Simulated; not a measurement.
## RbCl, response to strain

Base system: RbCl in the rock salt structure (space group Fm-3m, No. 225; a = 6.614 Å). Axes: x, y, z lie along the cube axes.

Strains are applied to the cell and any free atomic positions relax; under biaxial strain the out-of-plane vector relaxes too.

The values are results of r2SCAN, PAW, 500 eV (no spin-orbit coupling), not measurements.

Candidates:
(a) biaxial strain −3.15 %, plane normal [001], relaxed out of plane
(b) strain tensor (xx, yy, zz, yz, xz, xy) = (+0.82, +0.14, −3.59, −0.86, +0.41, +0.02) %
(c) strain tensor (xx, yy, zz, yz, xz, xy) = (−1.95, +0.70, +2.00, +0.28, −0.14, +0.69) %
(d) isotropic strain −0.84 %

Notes on the quantities. energy relative to the base: free energy F.

Task: Order them by energy relative to the base, lowest first.

Result: (d) isotropic strain −0.84 % (+1.3 meV/atom), (c) strain tensor (xx, yy, zz, yz, xz, xy) = (−1.95, +0.70, +2.00, +0.28, −0.14, +0.69) % (+3.4 meV/atom), (b) strain tensor (xx, yy, zz, yz, xz, xy) = (+0.82, +0.14, −3.59, −0.86, +0.41, +0.02) % (+7.1 meV/atom), (a) biaxial strain −3.15 %, plane normal [001], relaxed out of plane (+12 meV/atom)

Whether these cells are dynamically stable was not tested.
